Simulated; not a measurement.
Starting structure for S on the 1x1 (110) surface of zinc-blende GaAs (cut with top plane As + Ga), one in a 1x1 cell, started at the site 'bridge As-Ga (span 5.0 Å)'.

Host crystal: zinc-blende GaAs, with a band gap (PBE, scalar-relativistic without spin-orbit coupling).

```yaml
crystal:
  lattice:
    - [4.06279, 0.00000, 0.00000]
    - [0.00000, 5.74565, 0.00000]
    - [0.00000, 0.00000, 27.50000]
  atoms:
    - { symbol: As, position: [0.00000, 0.76212, 0.34384] }
    - { symbol: Ga, position: [0.50000, 0.55290, 0.36878] }
    - { symbol: As, position: [0.50000, 0.22684, 0.42632] }
    - { symbol: Ga, position: [0.00000, 0.97491, 0.42348] }
    - { symbol: As, position: [0.00000, 0.73504, 0.50000] }
    - { symbol: Ga, position: [0.50000, 0.48141, 0.50000] }
    - { symbol: As, position: [0.50000, 0.22684, 0.57368] }
    - { symbol: Ga, position: [0.00000, 0.97492, 0.57653] }
    - { symbol: As, position: [0.00000, 0.76211, 0.65617] }
    - { symbol: Ga, position: [0.50000, 0.55290, 0.63122] }
    - { symbol: S, position: [0.25000, 0.15751, 0.68453] }
```

The numbers are results of PBE (plane waves to 420 eV, PAW), not measurements.

Model: 11-atom slab, 8.6 Å thick at the start under the adsorbate (thin: gaps and levels are the slab's own), 6x4x1 mesh, Fermi-Dirac 0.01 eV, dipole correction, 4 atoms held, the rest relaxed; no symmetry held; spin-polarised, no spin-orbit, no U, no dispersion correction. Held atoms (counted from 1): 1, 2, 3, 4.

Task: Which atoms move most when this structure relaxes, how far, and what energy is gained?

Result: the energy falls by 1.36 eV; the adsorbate rearranged the host. The run ends with a moment of 0.0 μB a cell. At the end it is bonded to As + Ga. In PBE it is, or lies within 0.03 eV of, the lowest of the starts that converged. Moves over a fifth of the largest (Å, atoms counted from 1):

| atom | Δx | Δy | Δz |
|---|---|---|---|
| Ga10 | -0.70 | -0.79 | 0.53 |
| S11 | -0.50 | -0.30 | 0.36 |

Path of the relaxation:

```csv
step,E − E_final (eV)
1,1.359
2,0.805
3,0.432
4,0.223
6,0.040
7,0.006
8,0.001
9,0.000
```
